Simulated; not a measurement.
## KNbO3, response to strain and stress

The reference is KNbO₃ (space group P4mm, No. 99; a = 3.9920 Å, c = 4.2285 Å). Axes: x, y, z lie along a, b, c of the conventional cell.

Strains are applied to the cell and any free atomic positions relax; under stress the whole cell relaxes.

All numbers come from PBE (PAW; 420 eV plane waves; spin-orbit coupling left out), earlier PAW set.

Candidates:
(a) uniaxial stress, 2 GPa compression along z
(b) tensor shear ε_xy = −1.14 %
(c) strain tensor (xx, yy, zz, yz, xz, xy) = (−0.07, +0.46, +1.90, +0.16, −1.28, +0.98) %
(d) uniaxial strain ε_yy = +0.73 %

Base values:

| Item | Result |
|---|---|
| Smallest direct gap | 2.48 eV |

**Question.** Order them by smallest direct gap, highest first.

**Answer.** (c) strain tensor (xx, yy, zz, yz, xz, xy) = (−0.07, +0.46, +1.90, +0.16, −1.28, +0.98) % (2.83 eV), (d) uniaxial strain ε_yy = +0.73 % (2.44 eV), (a) uniaxial stress, 2 GPa compression along z (2.42 eV), (b) tensor shear ε_xy = −1.14 % (2.38 eV)

Gaps are read on the SCF mesh and a high-symmetry path. Stability under load was not tested beyond the relaxation. This is not the structure that KNbO3 has at room temperature and ambient pressure.
